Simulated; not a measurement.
Output of an unnamed-code run (abridged):

```
WARN basis.ecutwfc = 420 eV, the default
WARN dft: RAYON_NUM_THREADS=1 ignored (pool sized by the plan → 1); use --threads N
Pseudopotentials: kind: paw
Pseudopotential: Sc, paw, valence charge 11
Pseudopotential: Ru, paw, valence charge 16
Pseudopotential: C, paw, valence charge 4
Crystal: 5 atoms, lattice volume = 66.988 Å³
Basis set: ecut = 420 eV, 1357 PW (Γ), exchange–correlation on 60×60×60 points (8 copies of the dense FFT grid, shifted against one another)
Bands: 38, of which v1, the nominal top of the filled ones, is band 32 counted from 1 (31 counted from 0)
Symmetry: 48 space group operations
Space group: Pm-3m (ITA 221), of the structure as read, at distance tolerance 4.1e-5 Å
k-points: 20 of 343
PAW frozen core: Sc, regenerated for the run's functional, and the local potential with it
PAW frozen core: Ru, regenerated for the run's functional, and the local potential with it
PAW frozen core: C, regenerated for the run's functional, and the local potential with it
Initial density: superposition of atomic densities (chi_scale 0.1, normalization cell, long waves kept (reshape's long-wave potential 0.00 eV rms))
Initial wavefunctions: pseudopotential atomic-orbital guess
Eigensolver: davidson
Functional: x = pbesol(κ = 0.804, μ = 0.12345679012345678), c = pbesol(β = 0.046)
SCF iter   1: F=—  HF=-19818.624514 eV  |F-HF|=—  |Δ(HF+E_count)|=         —  Δρ=2.73e-1  dr2=9.28e1  ethr=3.10e-3  ⟨swp⟩=4.7  Hψ=2439  notcnv=0
all-band conjugate gradients solve this SCF's bands
preconditioner: auto → Kerker (q_TF=auto, 2.701 Å⁻¹)
SCF iter   2: F=—  HF=-19811.996573 eV  |F-HF|=—  |Δ(HF+E_count)|=    6.63e0  Δρ=1.41e-1  dr2=2.67e1  ethr=3.10e-3  ⟨swp⟩=2.3  Hψ=1616  notcnv=0
SCF iter   3: F=—  HF=-19809.607641 eV  |F-HF|=—  |Δ(HF+E_count)|=    2.39e0  Δρ=4.29e-2  dr2=2.79e0  ethr=3.10e-3  ⟨swp⟩=2.9  Hψ=1780  notcnv=0
SCF iter   4: F=—  HF=-19809.168148 eV  |F-HF|=—  |Δ(HF+E_count)|=   4.39e-1  Δρ=8.65e-3  dr2=6.22e-2  ethr=3.10e-3  ⟨swp⟩=2.9  Hψ=1282  notcnv=0
SCF iter   5: F=—  HF=-19809.168213 eV  |F-HF|=—  |Δ(HF+E_count)|=   6.48e-5  Δρ=3.85e-3  dr2=2.14e-2  ethr=9.87e-5  ⟨swp⟩=2.5  Hψ=1146  notcnv=0
SCF iter   6: F=—  HF=-19809.163446 eV  |F-HF|=—  |Δ(HF+E_count)|=   4.77e-3  Δρ=6.89e-4  dr2=5.76e-4  ethr=3.40e-5  ⟨swp⟩=2.0  Hψ=1215  notcnv=0
SCF iter   7: F=—  HF=-19809.163350 eV  |F-HF|=—  |Δ(HF+E_count)|=   9.62e-5  Δρ=1.51e-4  dr2=2.02e-5  ethr=9.14e-7  ⟨swp⟩=2.0  Hψ=927  notcnv=0
SCF iter   8: F=—  HF=-19809.163349 eV  |F-HF|=—  |Δ(HF+E_count)|=   2.15e-7  Δρ=4.14e-5  dr2=2.44e-6  ethr=3.21e-8  ⟨swp⟩=2.0  Hψ=1323  notcnv=0
SCF iter   9: F=—  HF=-19809.163349 eV  |F-HF|=—  |Δ(HF+E_count)|=   4.10e-7  Δρ=1.33e-5  dr2=2.30e-7  ethr=3.87e-9  ⟨swp⟩=2.0  Hψ=812  notcnv=0
SCF iter  10: F=-19809.163349 eV  HF=-19809.163349 eV  |F-HF|=1.40e-9  |Δ(HF+E_count)|=   5.67e-8  Δρ=1.49e-6  dr2=1.91e-9  ethr=1.59e-10  ⟨swp⟩=5.0  Hψ=2718  notcnv=0
SCF 1 converged in 10 iterations: F = -19809.163349 eV  dr2 = 1.91e-9
SCF converged after 10 iterations
Free energy (F): -19809.163349 eV
Harris-Foulkes:  -19809.163349 eV  (|F-HF|=1.40e-9)
Internal energy: -19809.049714 eV  (E = F + TS)
E sigma→0 (E₀):  -19809.106532 eV
Entropy (-TS):   -0.113635 eV (-22.727 meV/atom)
Fermi energy:    18.164609 eV
--- Per-component energies (eV) ---
  E_band       = -417.494606
  E_kinetic    = 1677.371968
  E_local      = -5255.911382  (includes V_loc(G=0)·N_el)
  E_nonlocal   = 1413.239595
  E_hartree    = 1799.099601
  E_xc         = -640.042981
  E_vxc        = -807.720569  (∫ρ·V_xc dr)
  E_paw        = -11384.516720  (= ΣΔE_a)
  E_vpaw       = -1042.674638  (= ΣTr[D̂ρ^β])
  E_aug_tail   = 0.002030  (compensation charges beyond the density's cutoff)
  E_ewald      = -7419.201841
  E_core_change = 0.910016  (= ΣΔE_core)
  E_smearing   = -0.113635  (= −TS)
  E_closure    = -0.000000  (closes the sum)
  Σ components = -19809.163349   (vs F -19809.163349, Δ=0.00e0)
--- Forces (eV/Å), atoms counted from 1 ---
  atom   1  Sc    -0.00000000     0.00000000     0.00000000
   [... zero for the other atoms too ...]
  max |Σ_I F_I| component: 5.52e-29 eV/Å
--- Stress (GPa, compression-positive) ---
       -5.128133      -0.000000       0.000000
        0.000000      -5.128133       0.000000
       -0.000000       0.000000      -5.128133
  P = ⅓ Tr σ = -5.1281 GPa (-51.281 kbar)
  The stress holds the Pulay correction. Without it, at fixed plane waves, as pw.x and ABINIT print it: P = -5.3676 GPa
--- Band table (eV; the first three rows and the last of 20) ---
  k-point 0: bands = ["-54.1990", "-54.1169", "-54.1169", "-30.2136", "-24.6281", "-24.6281", "-24.6281", "-23.9861", "-23.9861", "-23.9861", "-23.9821", "-23.9821", "-23.9821", "-8.9509", "-8.9509", "-8.9509", "4.5035", "12.4425", "13.7243", [...]
  k-point 1: bands = ["-54.1954", "-54.1205", "-54.1169", "-30.2140", "-24.6222", "-24.6222", "-24.6175", "-23.9937", "-23.9909", "-23.9909", "-23.9871", "-23.9834", "-23.9834", "-8.9589", "-8.9524", "-8.9524", "4.6608", "12.6423", "13.7405", [...]
  k-point 2: bands = ["-54.1857", "-54.1303", "-54.1168", "-30.2148", "-24.6087", "-24.6087", "-24.5924", "-24.0213", "-24.0048", "-24.0048", "-23.9892", "-23.9834", "-23.9834", "-8.9769", "-8.9558", "-8.9558", "5.0608", "12.8799", "13.3964", [...]
  k-point 19: bands = ["-54.1468", "-54.1428", "-54.1428", "-30.2114", "-24.9316", "-24.3778", "-24.3778", "-24.1771", "-24.1759", "-24.1759", "-23.8672", "-23.8672", "-23.8650", "-8.9704", "-8.9676", "-8.9676", "7.7018", "10.6567", "10.6567", [...]
```

The structure:

```xyz
5
Lattice="4.0613 0.0000 0.0000 0.0000 4.0613 0.0000 0.0000 0.0000 4.0613" Properties=species:S:1:pos:R:3 pbc="T T T"
Sc     0.0000     0.0000     0.0000
Ru     0.0000     2.0307     2.0307
Ru     2.0307     0.0000     2.0307
Ru     2.0307     2.0307     0.0000
C      2.0307     2.0307     2.0307
```

Task: What input produced this log?

Result: Other spellings and defaults could give the same log, and not every line can be read from it. The input that was run (DFT, PBEsol, plane waves, PAW files made with PBE):

Unnamed-code input:
```yaml
# ScRu3C
crystal:
  lattice:
    - [4.061310, 0.000000, 0.000000]
    - [0.000000, 4.061310, 0.000000]
    - [0.000000, 0.000000, 4.061310]
  atoms:
    - { symbol: Sc, position: [0.000000, 0.000000, 0.000000] }
    - { symbol: Ru, position: [0.000000, 0.500000, 0.500000] }
    - { symbol: Ru, position: [0.500000, 0.000000, 0.500000] }
    - { symbol: Ru, position: [0.500000, 0.500000, 0.000000] }
    - { symbol: C, position: [0.500000, 0.500000, 0.500000] }
kpoints:
  mp_grid:
    grid: [7, 7, 7]
hamiltonian:
  xc: pbesol
  pseudopotentials:
    paw: { folder: ./paw }
    kind: paw
scf:
  occupations:
    method: fermi_dirac
    width: 0.1
output:
  forces: true
  eigenvalues: true
  stress: true
```

The starting cell comes from a database of computed structures (which also holds hypothetical and non-ambient phases and stackings), without a prior relaxation at this level. Spin polarisation is off. With a pressure of about -5 GPa the cell is away from its equilibrium volume at this level. The unnamed code's pressure includes its estimate of the finite-basis (Pulay) stress.

The unnamed code is a program for electronic structure.
